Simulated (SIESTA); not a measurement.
# How a calculation on CrGaO4 (Amm2, 6 atoms in the cell) responds to its settings

```
CELL_PARAMETERS angstrom
      2.96552     0.00000     0.00000
      0.00000     3.25902     3.16176
      0.00000    -3.25902     3.16176
ATOMIC_POSITIONS crystal
  Cr 0.00000 0.49841 0.49841
  Ga 0.50000 0.99857 0.99857
  O  0.00000 0.79311 0.79311
  O  0.50000 0.30811 0.68677
  O  0.50000 0.68677 0.30811
  O  0.00000 0.20290 0.20290
```
Moments meant for the start (each program seeds them in its own way; μB, in the order of the atoms Cr Ga O O O O): 3.0 0.0 0.0 0.0 0.0 0.0.

Base run A: GGA PBEsol+U, numerical atomic orbitals DZP, PseudoDojo PBEsol standard norm-conserving potentials (rewritten from UPF to PSML) (SIESTA), self-consistent single point.

Its settings: XC.functional = GGA; XC.authors = PBEsol; potentials = PseudoDojo PBEsol standard; PAO.BasisSize = DZP; PAO.EnergyShift = 0.01 Ry; MeshCutoff = 350 Ry; kgrid.MonkhorstPack = 8 5 5; OccupationFunction = FD; ElectronicTemperature = 1160.45 K; Spin = polarized; DM.InitSpin = [1 +3.00, 2 +0.00, 3 +0.00, 4 +0.00, 5 +0.00, 6 +0.00]; DFTU.ProjectorGenerationMethod = 2; DFTU.CutoffNorm = 0.9; DFTU.FirstIteration = true; DFTU.proj = [Cr 1, n=3 2, 3.70 0.00, 0.00 0.00]; MaxSCFIterations = 150; SCF.Mixer.Method = Pulay; SCF.Mixer.Weight = 0.1; SCF.Mixer.History = 6; SCF.DM.Tolerance = 1.0E-05.

The starting cell comes from a database of computed structures (which also holds hypothetical and non-ambient phases and stackings), without a prior relaxation at this level. The magnetic order is the one reached from the typed start; others were not searched systematically. With U or open f shells several self-consistent states can exist. Values carry the incompleteness of an atom-centred basis. In the base run, with a pressure of about -5 GPa the cell is away from its equilibrium volume at this level.

ΔF is the free energy per atom less that of run A. A dash stands where there is no value to compare (another energy zero or no entropy term, no result, no spin, no clean gap, or a mesh too coarse for one). Absolute energies have different zeros for different potentials, functionals and Hubbard terms. ΔF between runs of different U only shows how the Hubbard term shifts the total energy, and says nothing about stability.

Runs:
- B: DFTU.ProjectorGenerationMethod: 2 → default; DFTU.CutoffNorm: 0.9 → default; DFTU.FirstIteration: true → default; DFTU.proj: [Cr 1, n=3 2, 3.70 0.00, 0.00 0.00] → default [GGA PBEsol]
- C: DFTU.proj: [Cr 1, n=3 2, 3.70 0.00, 0.00 0.00] → [Cr 1, n=3 2, 1.00 0.00, 0.00 0.00]
- D: DFTU.proj: [Cr 1, n=3 2, 3.70 0.00, 0.00 0.00] → [Cr 1, n=3 2, 2.00 0.00, 0.00 0.00]
- E: DFTU.proj: [Cr 1, n=3 2, 3.70 0.00, 0.00 0.00] → [Cr 1, n=3 2, 3.00 0.00, 0.00 0.00]
- F: DFTU.proj: [Cr 1, n=3 2, 3.70 0.00, 0.00 0.00] → [Cr 1, n=3 2, 4.00 0.00, 0.00 0.00]
- G: DFTU.proj: [Cr 1, n=3 2, 3.70 0.00, 0.00 0.00] → [Cr 1, n=3 2, 5.00 0.00, 0.00 0.00]
- H: DFTU.proj: [Cr 1, n=3 2, 3.70 0.00, 0.00 0.00] → [Cr 1, n=3 2, 6.00 0.00, 0.00 0.00]

```tsv
run	ΔF (meV/atom)	pressure (GPa)	largest force (eV/Å)	size of the net moment (μB/atom)	Hubbard energy (eV/atom)
A	0.00	-4.93	0.173	0.17	0.529
B	–	-11.71	0.930	0.17	–
C	-418.0	-10.47	0.761	0.17	0.166
D	-255.8	(withheld)	0.570	0.17	0.316
E	-102.2	(withheld)	0.342	0.17	0.447
F	42.5	-4.24	0.166	0.17	0.562
G	179.3	(withheld)	0.426	0.17	0.666
H	309.0	0.39	0.695	0.17	0.758
```

Problem. Fill in the missing entries.

Solution. 
- D, pressure (GPa): -8.74
- E, pressure (GPa): -6.55
- G, pressure (GPa): -1.99
